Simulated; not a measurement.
## Pulling apart fcc Ca on a (110) plane

A periodic column of 7 atoms of fcc Ca on a (110) plane, 13.7 Å high with a cross-section of 21.62 Å², is opened rigidly by δ between two planes (Ca and Ca) that lie 1.96 Å apart in the crystal; no atom relaxes. E is the energy per area over the closed crystal. It reaches 0.99 J/m² at δ = 3.5 Å and 1.089 J/m² at 7 Å, which is taken as W, the work of separation into unrelaxed faces. Rose's binding relation, made for metals, has E = W·[1 - (1 + t)·exp(-t)] with t = δ/λ, so each row gives a t, and t should be a line through zero in δ. At large t a small error in W moves t much: 1 % in W is about 0.05 at t = 3. Level of theory: PBE (plane waves to 420 eV, PAW). All rows share a 11×8×3 k mesh and Fermi-Dirac smearing of 0.1 eV (energies taken to zero smearing), without spin polarisation or spin-orbit coupling.

```
δ (Å)     t  E (J/m²)
-----  ----  --------
0.30   0.30     0.040
0.45   0.45     0.082
0.60   0.60     0.132
0.80   0.80     0.209
1.00   1.01     0.292
1.70      ?         ?
```

Question: Using a straight line, estimate the missing t at δ = 1.70 from the other rows, showing the fit.

Answer: With u = δ - 0.63, the rows have u = -0.33000, -0.18000, -0.03000, 0.17000, 0.37000. Means: u 0, t 0.632. About the means, the sum of products is 0.31170 and the sum of squares of u is 0.30800; the slope is their ratio. Least squares gives t = 0.632 + 1.012·u. Residuals (row less fit): 0.002, 0.000, -0.002, -0.004, 0.004; standard error 0.003 (degrees of freedom: 3). The slope gives λ = 0.99 Å, and the line's value at δ = 0 is -0.01, where the relation has zero. The relation's largest opening stress is W/(e·λ) = 1.089/(2.718 × 0.99) × 10 = 4 GPa; the steepest step between computed openings has 4 GPa. At the withheld row, u = 1.07000, so t = 0.632 + 1.012 × 1.07000 = 1.715. The calculation gives 1.76, 0.045 above the prediction (3.1 % of the range of t in the table). The row lies outside the fitted rows, so this is an extrapolation.

 Openings of 0.15, 1.3, 2.2 and 2.8 Å were run too and aren't shown. Only series are tabulated where E rises all the way to W of 0.6 J/m² or more and the shown t lie near a line through zero, so the table doesn't show how often the relation holds.

In energy, the predicted t means E = 1.089 × [1 - (1 + 1.71)·exp(-1.71)] = 0.56 J/m², against 0.57 J/m² from the run.

Each row is one calculation, so residuals can be the form's limits or numerical noise.
